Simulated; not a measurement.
Band offset of AlAs/Al0.5In0.5As (001) on GaAs by the potential line-up, from a (001) superlattice of 6 double layers of AlAs and 6 of Al0.5In0.5As (both in the zinc blende type), in-plane lattice that of GaAs; the cell holds Al36As48In12 (the alloy is one fixed pattern in a 16-atom cell, repeated, and so ordered). Offsets are the edge of Al0.5In0.5As less that of AlAs.

Levels used, each named beside its values: PBE (plane waves to 420 eV, PAW); HSE06 (plane waves to 420 eV, PAW). Geometries and values that name no level are of the first. No spin–orbit coupling; PBE gaps are too small against experiment. Its k-point mesh 4×4×1, Fermi–Dirac width 0.01 eV. HSE06 ran on meshes of its own (5×5×4, 2×2×3); its edges and gaps are taken over the mesh and over extra points off it, mostly where PBE has its edges.

```
quantity (eV)                                         AlAs  Al0.5In0.5As
---------------------------------------------------  -----  ------------
valence edge over the bulk's mean potential (HSE06)  0.614         1.499
conduction edge over the same (HSE06)                2.709         2.846
```

In the superlattice the mean electrostatic potential energy in Al0.5In0.5As lies -0.448 eV against that in AlAs (PBE).

Task: Work out the offsets and the type of alignment.

Result: Valence: 1.499 − (0.614) + (-0.448) = +0.44 eV. Conduction: 2.846 − (2.709) + (-0.448) = -0.31 eV. The junction is type I (straddling).
